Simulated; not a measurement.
**TiC (model structure, started from the CsCl type, Pm-3m, No. 221, 2 atoms in the cell): properties by level of theory**

| level (code) | lattice constant a (Å) | enthalpy of formation (eV/atom) |
|---|---|---|
| PBE | (withheld) | 0.346 |
| PBEsol | 2.682 | 0.252 |
| PBE-D3(BJ) | (withheld) | 0.263 |
| r²SCAN | 2.704 | 0.301 |

Problem. Some entries are withheld; supply them.

Solution. 
- PBE, lattice constant a (Å): 2.711
- PBE-D3(BJ), lattice constant a (Å): 2.680

The program's density-functional and Hartree–Fock values are scalar-relativistic unless marked +SOC, with PAW data made under PBE.

A model structure was made by putting elements into a prototype or built by hand; it is no filed structure, need not be a known phase, and can be a saddle point held by its symmetry.
